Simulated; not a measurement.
Take Ge in the diamond structure (space group Fd-3m, No. 227; a = 5.622 Å) as the base. Axes: x, y, z lie along the cube axes.

All numbers come from LDA, no spin-orbit coupling.

Before the change:

| Property | Value |
|---|---|
| Volume per atom | 22.21 Å³ |
| Pressure | 0.0 GPa |

The change: biaxial strain −1.00 %, plane normal [001], relaxed out of plane (Cartesian); in-plane vectors clamped, the third vector and the atoms free.

What happens to the energy relative to the base, valley order, volume per atom and pressure?

The energy rises by 1.9 meV/atom; the valley order (the lowest conduction-band minima on the path, energy above the VBM, named in the base's zone) is Γ 0.05 eV; L along [1-1-1] 0.09 eV; a point along [100], about 0.9 Å⁻¹ from Γ 0.33 eV; a point along [001], about 0.9 Å⁻¹ from Γ 0.50 eV; the volume per atom falls by 0.275 Å³, from 22.21 Å³ to 21.94 Å³; the pressure (mean of the normal stresses, compression positive) goes from zero to 0.9 GPa.

Stability against distortions was not tested. LDA leaves the unstrained base without a gap, its bands touching at Γ, and the 0.05 eV at Γ under strain is no wider than the smearing. In real unstrained Ge the lowest conduction-band minimum lies at L, not Γ.
